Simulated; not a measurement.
The starting structures come from a database of crystals and need not be the phases stable at ambient conditions.

**Evanescent states of TeO$_{2}$ (P4_12_12, not sure to be the ambient phase, 12 atoms a cell, 14.9 Å³ an atom) along the normal of (100)**

All values below come from r2SCAN (plane waves, PAW).

The gap is the functional's own, uncorrected, and κ follows it; spin-orbit coupling is left out. Mid-gap values are interpolated between the computed energies.

Energies count from the valence-band top; κ is the least over a 6×4 mesh across the current.

```tsv
E (eV)	κ (1/Å)	where
0.09	0.156	Γ
0.26	0.262	Γ
0.42	0.322	Γ
0.59	0.359	Γ
0.77	0.385	Γ
0.94	[?]	Γ
1.10	[?]	off Γ
1.27	[?]	off Γ
1.45	[?]	off Γ
1.61	[?]	off Γ
1.78	[?]	off Γ
1.96	[?]	off Γ
2.12	[?]	off Γ
2.29	[?]	off Γ
2.46	[?]	off Γ
2.63	[?]	off Γ
2.81	0.326	off Γ
2.98	0.293	off Γ
3.15	0.249	off Γ
3.31	0.184	off Γ
3.48	0.008	off Γ
```

Question: Fill in the missing entries.

Answer: 
- 0.94, κ (1/Å): 0.400
- 1.10, κ (1/Å): 0.410
- 1.27, κ (1/Å): 0.415
- 1.45, κ (1/Å): 0.418
- 1.61, κ (1/Å): 0.418
- 1.78, κ (1/Å): 0.415
- 1.96, κ (1/Å): 0.409
- 2.12, κ (1/Å): 0.401
- 2.29, κ (1/Å): 0.388
- 2.46, κ (1/Å): 0.373
- 2.63, κ (1/Å): 0.352
